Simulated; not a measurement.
# A computed series for Mo: pressure series

Take Mo in the bcc (W type) structure (space group Im-3m, No. 229; a = 3.1607 Å) as the base.

Cell and atoms are relaxed at each pressure.

Levels (PAW): PBE (420 eV, without spin-orbit coupling); r2SCAN (500 eV, without spin-orbit coupling); PBE+SOC (420 eV, with spin-orbit coupling).

Pressures by level, all at the geometries relaxed with PBE:

| case | PBE | r2SCAN | PBE+SOC |
|---|---|---|---|
| base | 0.0 GPa | -2.6 GPa | 0.1 GPa |
| pressure −2 GPa | -2.0 GPa | -4.6 GPa | -1.9 GPa |
| pressure −1 GPa | -1.0 GPa | -3.6 GPa | -0.9 GPa |
| pressure 3 GPa | 3.0 GPa | 0.5 GPa | 3.1 GPa |
| pressure 7 GPa | 7.0 GPa | 4.5 GPa | 7.1 GPa |
| pressure 15 GPa | 15.0 GPa | 12.5 GPa | 15.1 GPa |
| pressure 75 GPa | 75.0 GPa | 72.9 GPa | 75.1 GPa |
| pressure 100 GPa | 100.0 GPa | 97.9 GPa | 100.1 GPa |

Single points use the geometry relaxed with PBE. Their cutoffs differ, which shifts pressures a little. Differences between runs with and without spin-orbit coupling are approximate. Load acts through the strain it causes; cell and atoms are relaxed under it. Stability against distortions to lower symmetry was not tested. Competing phases were not computed; real Mo is known to stay bcc at room temperature throughout the range of compression shown. The runs without spin-orbit coupling are not spin-polarised.
